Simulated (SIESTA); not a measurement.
**Short convergence ladders for WSi₂ (I4mm, 3 atoms in the cell)**

```xyz
3
Lattice="-1.6002 1.6002 3.9033 1.6002 -1.6002 3.9033 1.6002 1.6002 -3.9033" Properties=species:S:1:pos:R:3 pbc="T T T"
Si     0.0000     0.0000     5.2413
Si     0.0000     0.0000     2.6152
W      0.0000     0.0000     0.0000
```

Base method: GGA PBE, numerical atomic orbitals DZP, PseudoDojo PBE standard norm-conserving potentials (rewritten from UPF to PSML) (SIESTA).

Base settings: XC.functional = GGA; XC.authors = PBE; potentials = PseudoDojo PBE standard; PAO.BasisSize = DZP; PAO.EnergyShift = 0.01 Ry; MeshCutoff = 300 Ry; kgrid.MonkhorstPack = 7 7 7; OccupationFunction = MP; OccupationMPOrder = 0; ElectronicTemperature = 100 meV.

Core times come from one kind of shared machine, to one figure; runs under 30 s give none.

**The k-point mesh**

The second cell is the first with its lattice scaled by 0.98.

Only quantities that move along the ladder and can be compared are tabulated.

| kgrid.MonkhorstPack | free energy less the last step's (meV/atom) | energy of the compressed cell less the first (meV/atom) | pressure (GPa) | largest difference of a force vector from the last step's (eV/Å) | core time / last (rough) |
|---|---|---|---|---|---|
| 2 2 2 | 155.72 | 90.89 | 10.42 | 0.503 | – |
| 4 4 4 | 14.14 | 80.84 | 8.82 | 0.204 | – |
| 6 6 6 | -2.06 | 77.24 | 7.79 | 0.015 | 0.4 |
| 7 7 7 | -0.02 | 77.80 | 7.90 | 0.050 | 0.4 |
| 9 9 9 | 0.91 | 78.00 | 7.94 | 0.027 | 0.5 |
| 11 11 11 | 0.19 | 77.73 | 7.89 | 0.012 | 0.8 |
| 12 12 12 | 0.00 | 77.80 | 7.91 | 0.000 | 1 |

Coarsest kgrid.MonkhorstPack that holds the forces within 0.02 eV/Å: not settled: the last two steps still differ by 0.012 eV/Å, over half the tolerance, so the ladder does not show it.

Coarsest kgrid.MonkhorstPack that holds the pressure within 0.05 GPa of the last step, with all finer ones: 7 7 7, at about 0.4 of the last step's time; the step before is off by 0.11 GPa.

Coarsest kgrid.MonkhorstPack that holds the energy of the compressed cell less the first within 0.5 meV/atom of the last step, with all finer ones: 7 7 7, at about 0.4 of the last step's time; the step before is off by 0.56 meV/atom.

The energy difference between the two cells stays within 1 meV/atom of the last step's from 6 6 6 on, the total only from 7 7 7 on: much of the error is common to both cells and cancels.

**The k-point mesh at a smearing width of 0.05 eV**

In this ladder: ElectronicTemperature = 50 meV.

Only quantities that move along the ladder and can be compared are tabulated.

| kgrid.MonkhorstPack | free energy less the last step's (meV/atom) | largest difference of a force vector from the last step's (eV/Å) | core time / last (rough) |
|---|---|---|---|
| 5 5 5 | 5.56 | 0.045 | – |
| 7 7 7 | 0.02 | 0.029 | 0.1 |
| 11 11 11 | 0.15 | 0.043 | 0.3 |
| 13 13 13 | -0.13 | 0.007 | 0.4 |
| 19 19 19 | 0.00 | 0.000 | 1 |

Coarsest kgrid.MonkhorstPack that holds the forces within 0.02 eV/Å of the last step, with all finer ones: 13 13 13, at about 0.4 of the last step's time; the step before is off by 0.043 eV/Å.

Coarsest kgrid.MonkhorstPack that holds the free energy within 0.5 meV/atom of the last step, with all finer ones: 7 7 7, at about 0.1 of the last step's time; the step before is off by 5.6 meV/atom.

**The width of Methfessel-Paxton smearing**

In this ladder: kgrid.MonkhorstPack = 12 12 12; OccupationMPOrder = 1.

Narrow widths need finer meshes than wide ones, so the last steps can hold mesh noise.

Only quantities that move along the ladder and can be compared are tabulated; pressure and forces are left out, as mesh noise rules them at narrow widths.

| ElectronicTemperature | free energy less the last step's (meV/atom) | core time / last (rough) |
|---|---|---|
| 1000 meV | 10.54 | 1 |
| 500 meV | 1.96 | 1 |
| 300 meV | 0.42 | 1 |
| 100 meV | 0.00 | 1 |

Widest ElectronicTemperature that holds the free energy within 5 meV/atom of the last step, with all finer ones: 500 meV; the step before is off by 11 meV/atom.

On the base run: the starting cell has typed, rounded lattice constants, without a prior relaxation at this level. Its lattice was rescaled by up to half a per cent. One atom was moved a little off its site on purpose. Spin polarisation is off. Values carry the incompleteness of an atom-centred basis. In the base run, with a pressure of about 8 GPa the cell is away from its equilibrium volume at this level.

Left out of this page: 2 runs of the series outside the window shown, repeating another row's setting, or not comparable.
